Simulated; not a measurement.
A structure of fcc Pt (1 1 0) on tetragonal BaTiO3 (1 0 1) (film strained to the substrate, faces as cut) off equilibrium:

```xyz
41
Lattice="5.7918 0.0000 0.0037 0.0000 3.9857 0.0493 0.5033 1.0076 27.0539" Properties=species:S:1:pos:R:3 pbc="T T T"
Ba     2.3973     4.2275     2.0614
Ti     5.3000     2.2833     2.1697
O      3.8712     2.1865     0.9994
O      0.9215     2.2153     1.0159
O      5.2173     4.1484     2.4649
Ba     5.0433     4.1447     5.1602
Ti     2.1582     2.1450     5.0667
O      0.7500     2.1413     3.8869
O      3.5420     2.1637     3.8899
O      2.1281     4.1266     5.3925
Ba     2.0591     4.0955     8.1196
Ti     4.9501     2.1056     8.0307
O      3.5587     2.1154     6.8462
O      0.5539     2.1179     6.8532
O      4.9568     4.0936     8.3512
Ba     5.0088     4.0678    11.0625
Ti     2.1134     2.0728    11.0065
O      0.7147     2.0848     9.8224
O      3.5005     2.0858     9.8068
O      2.1233     4.0594    11.2995
Ba     2.1699     4.0307    14.1876
Ti     5.0602     2.0641    13.8662
O      3.6414     2.0481    12.7431
O      0.6939     2.0473    12.7522
O      5.0583     3.9965    14.1024
Pt     2.2096     3.9494    17.8101
Pt     5.1048     3.9509    17.8081
Pt     3.6704     1.9772    16.5606
Pt     0.7473     1.9776    16.5532
Pt     5.0554     3.8906    20.6235
Pt     2.1609     3.8926    20.6217
Pt     0.7472     1.9273    19.2335
Pt     3.6464     1.9262    19.2461
Pt     1.9064     3.8386    23.3881
Pt     4.7897     3.8365    23.3915
Pt     3.4967     1.8710    21.9909
Pt     0.6059     1.8714    21.9726
Pt     4.5187     3.7927    26.0507
Pt     1.5973     3.8074    26.0399
Pt     0.2729     1.8135    24.7681
Pt     3.1644     1.8062    24.8196
```

Level of theory: PBE (plane waves to 420 eV, PAW). Spin–orbit coupling is left out; the runs are not spin-polarised. Its k-point mesh 5×7×1, Fermi–Dirac width 0.05 eV.

**Question.** What forces act on the atoms (eV/Å, in the order given), and what is the pressure?

**Answer.** 
| atom | Fx | Fy | Fz |
|---|---|---|---|
| Ba1 | -0.003 | -0.064 | 0.116 |
| Ti2 | 0.148 | 0.094 | 0.036 |
| O3 | -0.083 | 0.383 | -0.715 |
| O4 | 0.042 | 0.412 | -0.624 |
| O5 | -0.021 | -0.039 | 0.079 |
| Ba6 | 0.071 | -0.018 | 0.227 |
| Ti7 | 0.154 | 0.052 | 0.004 |
| O8 | -0.025 | 0.020 | -0.076 |
| O9 | -0.041 | -0.032 | 0.013 |
| O10 | 0.009 | -0.001 | -0.127 |
| Ba11 | 0.047 | 0.003 | 0.193 |
| Ti12 | -0.030 | 0.005 | 0.097 |
| O13 | 0.013 | 0.011 | -0.092 |
| O14 | 0.039 | 0.008 | -0.051 |
| O15 | 0.049 | 0.001 | -0.142 |
| Ba16 | -0.013 | 0.000 | 0.005 |
| Ti17 | -0.071 | 0.008 | -0.253 |
| O18 | 0.008 | 0.001 | 0.001 |
| O19 | 0.067 | -0.004 | -0.040 |
| O20 | 0.018 | 0.000 | 0.127 |
| Ba21 | -0.029 | -0.025 | -0.804 |
| Ti22 | -0.046 | 0.002 | -0.154 |
| O23 | -0.168 | -0.056 | 0.297 |
| O24 | 0.177 | -0.054 | 0.267 |
| O25 | -0.006 | 0.079 | 0.312 |
| Pt26 | -0.031 | 0.009 | -0.328 |
| Pt27 | -0.052 | -0.004 | -0.154 |
| Pt28 | 0.059 | -0.003 | -0.219 |
| Pt29 | -0.080 | -0.004 | -0.161 |
| Pt30 | -0.117 | 0.021 | 0.095 |
| Pt31 | -0.105 | 0.012 | 0.107 |
| Pt32 | -0.026 | -0.019 | 0.325 |
| Pt33 | -0.091 | -0.015 | 0.269 |
| Pt34 | -0.076 | -0.018 | 0.407 |
| Pt35 | -0.033 | -0.010 | 0.358 |
| Pt36 | 0.013 | -0.001 | 0.018 |
| Pt37 | 0.003 | 0.007 | -0.006 |
| Pt38 | 0.159 | -0.384 | 0.454 |
| Pt39 | 0.015 | -0.465 | 0.469 |
| Pt40 | 0.014 | 0.017 | -0.138 |
| Pt41 | 0.037 | 0.071 | -0.191 |

Pressure: -2.49 GPa.
